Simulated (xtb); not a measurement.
xtb 6.7.1, GFN2-xTB: Al(H)3(NMe3) (CN(C)C.[AlH3]), 17 atoms. The geometry is a generated start, not checked to be a minimum at this level.

```
Quantity                  Result
-----------------  -------------
run flags                 --grad
method                  GFN2-xTB
--acc                1 (default)
--etemp (K)        300 (default)
basis functions               38
valence electrons             32
```

```xyz
17

Al     0.8870     1.2406     1.1241
H      2.3710     0.8192     0.8118
H      0.3490     2.5771     0.4840
H      0.2799     0.7856     2.5034
C      0.3268     0.1796    -1.4543
N     -0.0736    -0.0999    -0.0864
C     -1.5064     0.0749     0.0753
C      0.3293    -1.4392     0.3037
H     -0.1201    -0.5260    -2.1634
H      1.4131     0.1242    -1.5207
H      0.0242     1.1943    -1.7100
H     -1.7742    -0.1338     1.1104
H     -2.0753    -0.5843    -0.5892
H     -1.7599     1.1135    -0.1365
H     -0.1733    -2.2082    -0.2930
H      1.4082    -1.5326     0.1827
H      0.0943    -1.5850     1.3582
```

One run each on 1 thread. Values of broydamp tried: 0.02, 0.05, 0.1, 0.2, 0.4 (default), 0.6, 0.8, 1.

Problem. Predict the course of the SCC iterations along this series.

Solution. Fewest SCC iterations, within one of each other: 0.4 (default) with 11, 0.6 with 10. The count rises to 19 at 0.02. All converge to one solution.

```csv
broydamp,SCC iterations,end
0.02,19,same solution
0.05,18,same solution
0.1,16,same solution
0.2,15,same solution
0.4 (default),11,same solution
0.6,10,same solution
0.8,12,same solution
1,13,same solution
```
